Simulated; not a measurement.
Consider SiSe$_{2}$ (space group Ibam, No. 72; a = 6.301 Å, b = 9.302 Å, c = 5.856 Å; made of chains).

Structures relaxed with PBEsol (plane waves to 420 eV, PAW, without spin-orbit coupling).

Base:

Simulated powder pattern, Cu Kα1, λ = 1.54056 Å (kinematic, ideal powder, no thermal factors, no anomalous dispersion; the 10 strongest lines at most, above 2 %, up to 2θ = 90°):

| 2θ (°) | I/Imax (%) | hkl |
|---|---|---|
| 16.98 | 28 | (110) |
| 28.28 | 100 | (121) |
| 28.30 | 12 | (200) |
| 30.51 | 15 | (002) |
| 33.68 | 10 | (211) |
| 42.10 | 19 | (202) |
| 48.62 | 12 | (240) |
| 50.05 | 15 | (042) |
| 50.09 | 9.5 | (321) |
| 52.86 | 17 | (123) |

One thing is altered: Sn takes the place of Si on all its sites, then cell and atoms are relaxed.

### Question
Where do the lines fall after the change?

### Answer

Simulated powder pattern, Cu Kα1, λ = 1.54056 Å (kinematic, ideal powder, no thermal factors, no anomalous dispersion; the 10 strongest lines at most, above 2 %, up to 2θ = 90°):

| 2θ (°) | I/Imax (%) | hkl |
|---|---|---|
| 16.73 | 100 | (110) |
| 27.40 | 78 | (121) |
| 31.79 | 23 | (112) |
| 33.38 | 23 | (022) |
| 33.82 | 22 | (220) |
| 38.70 | 47 | (202) |
| 42.66 | 20 | (132) |
| 47.74 | 17 | (123) |
| 48.46 | 23 | (042) |
| 48.79 | 22 | (240) |

The indices refer to each structure's own conventional cell; one index is shown for lines that coincide.

No phonon test of stability was made. As relaxed here, SnSe2 is a hypothetical phase, not in the database extracts checked. No dispersion term is included in the PBEsol runs.

The program is an electronic-structure code.
